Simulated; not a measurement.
Start of a relaxation of GaS on SnS2 (SnS2 octahedral (1T); layers strained to one cell):

```yaml
crystal:
  lattice:
    - [3.66429, 0.00000, 0.00000]
    - [-1.83214, 3.17337, 0.00000]
    - [0.00000, 0.00000, 28.70000]
  atoms:
    - { symbol: S, position: [0.66667, 0.33333, 0.31359] }
    - { symbol: Sn, position: [0.00000, 0.00000, 0.36516] }
    - { symbol: S, position: [0.33333, 0.66667, 0.41672] }
    - { symbol: S, position: [0.33333, 0.66667, 0.52474] }
    - { symbol: Ga, position: [0.00000, 0.00000, 0.56272] }
    - { symbol: Ga, position: [0.00000, 0.00000, 0.64843] }
    - { symbol: S, position: [0.33333, 0.66667, 0.68641] }
```

Method: PBE+D3(BJ) (plane waves to 420 eV, PAW). No spin–orbit coupling. Its k-point mesh 9×9×1, Fermi–Dirac width 0.01 eV. A dipole correction is on.

Held fixed: the whole cell; free forces relaxed under 0.012 eV/Å.

What does it relax into, and how much energy is released?

The energy falls by 0.100 eV, and the end has space group P3m1, which the start had and the run cannot lower; the largest move of an atom within the cell is 0.298 Å (S1).

```yaml
crystal:
  lattice:
    - [3.66429, 0.00000, 0.00000]
    - [-1.83214, 3.17337, 0.00000]
    - [0.00000, 0.00000, 28.70000]
  atoms:
    - { symbol: S, position: [0.66667, 0.33333, 0.30319] }
    - { symbol: Sn, position: [0.00000, 0.00000, 0.35490] }
    - { symbol: S, position: [0.33333, 0.66667, 0.40661] }
    - { symbol: S, position: [0.33333, 0.66667, 0.53377] }
    - { symbol: Ga, position: [0.00000, 0.00000, 0.57052] }
    - { symbol: Ga, position: [0.00000, 0.00000, 0.65596] }
    - { symbol: S, position: [0.33333, 0.66667, 0.69281] }
```
